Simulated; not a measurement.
Si under load (space group I4_1/amd), PBEsol with spin-orbit coupling, rigid bands. Condition of this run: biaxial stress xx = yy = 2 GPa (compression positive) (the target of the relaxation). Band gap 0.31 eV, N_c = 2.01e19 cm⁻³ and N_v = 1.05e19 cm⁻³ at 300 K, conductivity masses along z (a = (0.00, 2.69, 2.74) Å; b = (2.69, 0.00, 2.74) Å; c = (2.69, 2.69, 0.00) Å) of 0.210 mₑ (electrons) and 0.328 mₑ (holes). Take k_BT = 0.02585 eV.

Task: Find the intrinsic carrier density and the intrinsic Fermi level.

Result: n_i = √(N_c N_v) exp(−E_g/2k_BT) = 1.45e19 × exp(−6.00) = 3.6e16 cm⁻³. The level lies (k_BT/2) ln(N_v/N_c) = -8 meV from mid-gap (positive towards the conduction band). Each 0.1 eV added to the gap lowers n_i by a factor of 6.9.

Task: What thermal injection velocity √(2k_BT/πm) limits a ballistic channel along the direction named?

Result: 1.17e7 cm/s for electrons and 9.39e6 cm/s for holes, a ratio of √(m_h/m_e) = 1.25, for dilute carriers.

Rigid bands with the computed gap, which PBEsol makes much too small for silicon, so that n_i comes out orders of magnitude above that of the real material; masses take one relaxation time for all states.
